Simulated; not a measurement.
Base system: Si3N4 in a hypothetical cubic structure with four-coordinated Si, not the known α, β or spinel (γ) phase (space group I-43d, No. 220; a = 6.4548 Å).

The values are results of DFT with PBEsol, PAW potentials and a 420 eV plane-wave cutoff, scalar-relativistic without spin-orbit coupling, not measurements.

For the base:

* **Width of the top valence band**: 1.23 eV
* **Band gap**: 3.97 eV
* **Lattice parameter a**: 6.455 Å

The change: a hydrostatic pressure of 10 GPa.

Task: Estimate the effect on the width of the top valence band.

Result: The width of the top valence band grows by 0.04 eV to 1.27 eV.

Task: How does this affect the band gap?

Result: The band gap increases by 0.05 eV to 4.02 eV.

Task: How does this affect the lattice parameter a?

Result: The lattice parameter a decreases by 0.077 Å, from 6.455 Å to 6.378 Å.

Load acts through the strain it causes; cell and atoms are relaxed under it. Stability against distortions was not tested. Competing high-pressure phases were not computed.
